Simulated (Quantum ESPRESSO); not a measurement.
# Worked example: self-consistent single point of ZrPbO3 (Pnma, 20 atoms in the cell) in Quantum ESPRESSO

Computed with LDA (PW92), PseudoDojo standard norm-conserving (LDA) pseudopotentials (plane waves; Quantum ESPRESSO).

Input:

```fortran
&CONTROL
    calculation = 'scf',
    prefix = 'pwscf',
    outdir = './tmp',
    pseudo_dir = './',
    tprnfor = .true.,
    tstress = .true.,
/
&SYSTEM
    ibrav = 8,
    A = 5.9274200000,
    B = 8.3543100000,
    C = 5.8893300000,
    nat = 20,
    ntyp = 3,
    ecutwfc = 85,
    occupations = 'smearing',
    smearing = 'gaussian',
    degauss = 0.000734986,
/
&ELECTRONS
    conv_thr = 1e-10,
    mixing_beta = 0.7,
/
ATOMIC_SPECIES
Zr    91.2240  Zr.upf
Pb   207.2000  Pb.upf
O     15.9990  O.upf
ATOMIC_POSITIONS {crystal}
Zr    0.0000000000    0.0000000000    0.0000000000
Zr    0.5000000000    0.0000000000    0.5000000000
Zr    0.5000000000    0.5000000000    0.5000000000
Zr    0.0000000000    0.5000000000    0.0000000000
Pb    0.5238600000    0.2500000000    0.0069300000
Pb    0.4761400000    0.7500000000    0.9930700000
Pb    0.9761400000    0.7500000000    0.5069300000
Pb    0.0238600000    0.2500000000    0.4930700000
O     0.0157800000    0.7500000000    0.0772300000
O     0.9842200000    0.2500000000    0.9227700000
O     0.4842200000    0.2500000000    0.5772300000
O     0.5157800000    0.7500000000    0.4227700000
O     0.2875100000    0.0401900000    0.2115100000
O     0.7124900000    0.9598100000    0.7884900000
O     0.2124900000    0.9598100000    0.7115100000
O     0.7875100000    0.0401900000    0.2884900000
O     0.7875100000    0.4598100000    0.2884900000
O     0.2124900000    0.5401900000    0.7115100000
O     0.7124900000    0.5401900000    0.7884900000
O     0.2875100000    0.4598100000    0.2115100000
K_POINTS {automatic}
4 3 4  1 1 1
```

Log, with long lists cut:

```
     G-vector sticks info
     --------------------
     sticks:   dense  smooth     PW     G-vecs:    dense   smooth      PW
     Sum        4777    4777   1295               208361   208361   29095

     bravais-lattice index     =            8
     lattice parameter (alat)  =      11.2012  a.u.
     unit-cell volume          =    1968.0620 (a.u.)^3
     number of atoms/cell      =           20
     number of atomic types    =            3
     number of electrons       =       176.00
     number of Kohn-Sham states=          106
     kinetic-energy cutoff     =      85.0000  Ry
     charge density cutoff     =     340.0000  Ry
     scf convergence threshold =      1.0E-10
     mixing beta               =       0.7000
     number of iterations used =            8  plain     mixing
     Exchange-correlation= SLA  PW   NOGX NOGC
                           (   1   4   0   0   0   0   0)

     crystal axes: (cart. coord. in units of alat)
               a(1) = (   1.000000   0.000000   0.000000 )
               a(2) = (   0.000000   1.409434   0.000000 )
               a(3) = (   0.000000   0.000000   0.993574 )

     reciprocal axes: (cart. coord. in units 2 pi/alat)
               b(1) = (  1.000000  0.000000  0.000000 )
               b(2) = (  0.000000  0.709504  0.000000 )
               b(3) = (  0.000000  0.000000  1.006468 )

     ./Zr.upf
     Pseudo is Norm-conserving + core correction, Zval = 12.0
     Using radial grid of 1584 points,  6 beta functions with:

     ./Pb.upf
     Pseudo is Norm-conserving + core correction, Zval = 14.0
     Using radial grid of 1638 points,  6 beta functions with:

     ./O.upf
     Pseudo is Norm-conserving + core correction, Zval =  6.0
     Using radial grid of  926 points,  5 beta functions with:

     atomic species   valence    mass     pseudopotential
     Zr               12.00    91.22400     Zr( 1.00)
     Pb               14.00   207.20000     Pb( 1.00)
   [... lines left out ...]
        17        O      tau(  17) = (   0.7875100   0.6480721   0.2866361  )
        18        O      tau(  18) = (   0.2124900   0.7613624   0.7069378  )
        19        O      tau(  19) = (   0.7124900   0.7613624   0.7834231  )
        20        O      tau(  20) = (   0.2875100   0.6480721   0.2101508  )

     number of k points=     8  Gaussian smearing, width (Ry)=  0.0007
                       cart. coord. in units 2pi/alat
        k(    1) = (   0.1250000   0.1182507   0.1258085), wk =   0.3333333
        k(    2) = (   0.1250000   0.1182507   0.3774254), wk =   0.3333333
        k(    3) = (   0.1250000  -0.3547522   0.1258085), wk =   0.1666667
        k(    4) = (   0.1250000  -0.3547522   0.3774254), wk =   0.1666667
        k(    5) = (   0.3750000   0.1182507   0.1258085), wk =   0.3333333
        k(    6) = (   0.3750000   0.1182507   0.3774254), wk =   0.3333333
        k(    7) = (   0.3750000  -0.3547522   0.1258085), wk =   0.1666667
        k(    8) = (   0.3750000  -0.3547522   0.3774254), wk =   0.1666667

     Dense  grid:   208361 G-vectors     FFT dimensions: (  72,  96,  72)

     Initial potential from superposition of free atoms

     starting charge     175.9855, renormalised to     176.0000
     Self-consistent Calculation

     iteration #  1     ecut=    85.00 Ry     beta= 0.70
     Davidson diagonalization with overlap
     ethr =  1.00E-02,  avg # of iterations =  2.0

     total energy              =   -1361.73816666 Ry
     estimated scf accuracy    <       7.09427874 Ry

     iteration #  2     ecut=    85.00 Ry     beta= 0.70
     Davidson diagonalization with overlap
     ethr =  4.03E-03,  avg # of iterations =  4.2

     total energy              =   -1360.54619365 Ry
     estimated scf accuracy    <      24.98409088 Ry

     iteration #  3     ecut=    85.00 Ry     beta= 0.70
     Davidson diagonalization with overlap
     ethr =  4.03E-03,  avg # of iterations =  3.0

     total energy              =   -1365.47808725 Ry
     estimated scf accuracy    <       0.23853112 Ry

   [... 11 blocks of this kind left out ...]

     iteration # 15     ecut=    85.00 Ry     beta= 0.70
     Davidson diagonalization with overlap
     ethr =  3.25E-13,  avg # of iterations =  5.0

     total energy              =   -1365.50142844 Ry
     estimated scf accuracy    <          1.4E-10 Ry

     iteration # 16     ecut=    85.00 Ry     beta= 0.70
     Davidson diagonalization with overlap
     ethr =  1.00E-13,  avg # of iterations =  2.0
     End of self-consistent calculation

          k = 0.1250 0.1183 0.1258 ( 26058 PWs)   bands (ev):

   -38.2058 -38.2033 -38.2008 -38.1983 -16.5326 -16.5238 -16.5202 -16.5096
   -16.4956 -16.4947 -16.3698 -16.3667 -16.3497 -16.3399 -16.3392 -16.3328
    -7.2417  -7.0105  -6.9567  -6.8389  -6.7917  -6.7178  -6.5028  -6.4171
    -6.3899  -6.3217  -6.2409  -6.1419  -5.8489  -5.8389  -5.8313  -5.8131
    -5.8122  -5.8096  -5.8004  -5.7798  -5.7519  -5.7380  -5.6877  -5.6476
    -5.6353  -5.6259  -5.5630  -5.5293  -5.4537  -5.2765  -5.2521  -5.2203
     2.0804   2.5115   2.6936   3.1477   4.9465   5.0266   5.3756   5.4021
     5.4882   5.5010   5.6665   5.6967   5.8675   6.2436   6.5202   6.5953
     6.6622   6.7541   6.8016   6.9151   7.1184   7.4214   7.5687   7.6451
     7.7999   7.9232   7.9739   8.0701   8.0866   8.1419   8.2685   8.3434
     8.4119   8.4301   8.5613   8.6385   8.8656   8.9938   9.0511   9.3957
    12.5062  12.8151  12.8450  12.8707  13.0362  13.6298  13.7363  13.8720
    14.0041  14.1558  14.2982  14.4713  14.6452  14.7306  14.8355  14.9469
    15.0096  15.1601

          k = 0.1250 0.1183 0.3774 ( 26053 PWs)   bands (ev):

   -38.2044 -38.2023 -38.2018 -38.1997 -16.5173 -16.5150 -16.4998 -16.4987
   -16.4390 -16.4339 -16.4337 -16.4295 -16.3669 -16.3639 -16.3449 -16.3423
    -7.0532  -6.9354  -6.9024  -6.7508  -6.7060  -6.6198  -6.5348  -6.4766
    -6.3983  -6.3372  -6.3088  -6.2748  -5.8489  -5.8435  -5.8279  -5.8233
    -5.8219  -5.8204  -5.8025  -5.7975  -5.7648  -5.7471  -5.6796  -5.6659
    -5.6115  -5.6054  -5.5922  -5.5417  -5.4383  -5.3840  -5.3632  -5.3320
     2.3127   2.3211   2.3718   2.7340   5.3913   5.4106   5.4978   5.6136
     5.6623   5.8214   5.9365   6.1445   6.3115   6.3163   6.4601   6.5368
     6.6253   6.7414   6.9424   7.0291   7.0668   7.3245   7.4688   7.4975
     7.6528   7.6901   7.8568   7.9847   8.0822   8.1012   8.1209   8.2299
     8.2908   8.4037   8.4459   8.4886   8.7314   8.7931   9.0950   9.1803
    12.8754  12.9958  13.1002  13.2503  13.3779  13.4011  13.5492  13.6695
    13.8348  13.9232  14.0827  14.1333  14.1815  14.4669  14.5173  14.6657
    14.8774  14.9194
   [... lines left out ...]
     the Fermi energy is    11.9123 ev
!    total energy              =   -1365.50142844 Ry
   [... lines left out ...]
     atom    8 type  2   force =     0.00029677    0.00000000   -0.00015539
     atom    9 type  3   force =    -0.00104208    0.00000000   -0.00804286
     atom   10 type  3   force =     0.00104208    0.00000000    0.00804286
     atom   11 type  3   force =     0.00104208    0.00000000   -0.00804286
     atom   12 type  3   force =    -0.00104208    0.00000000    0.00804286
     atom   13 type  3   force =    -0.00317546   -0.00494734    0.00408394
     atom   14 type  3   force =     0.00317546    0.00494734   -0.00408394
     atom   15 type  3   force =     0.00317546    0.00494734    0.00408394
     atom   16 type  3   force =    -0.00317546   -0.00494734   -0.00408394
     atom   17 type  3   force =    -0.00317546    0.00494734   -0.00408394
     atom   18 type  3   force =     0.00317546   -0.00494734    0.00408394
     atom   19 type  3   force =     0.00317546   -0.00494734   -0.00408394
     atom   20 type  3   force =    -0.00317546    0.00494734    0.00408394

     Total force =     0.025951     Total SCF correction =     0.000003

          total   stress  (Ry/bohr**3)                   (kbar)     P=     -115.76
  -0.00076400   0.00000000   0.00000000         -112.39        0.00        0.00
   0.00000000  -0.00079309   0.00000000            0.00     -116.67        0.00
   0.00000000   0.00000000  -0.00080376            0.00        0.00     -118.24

   JOB DONE.
```

The run converged in 16 iterations.

The starting cell comes from a database of computed structures (which also holds hypothetical and non-ambient phases and stackings), without a prior relaxation at this level. With a pressure of about -12 GPa the cell is away from its equilibrium volume at this level.

Cost on one core of a shared machine: roughly 20 min.
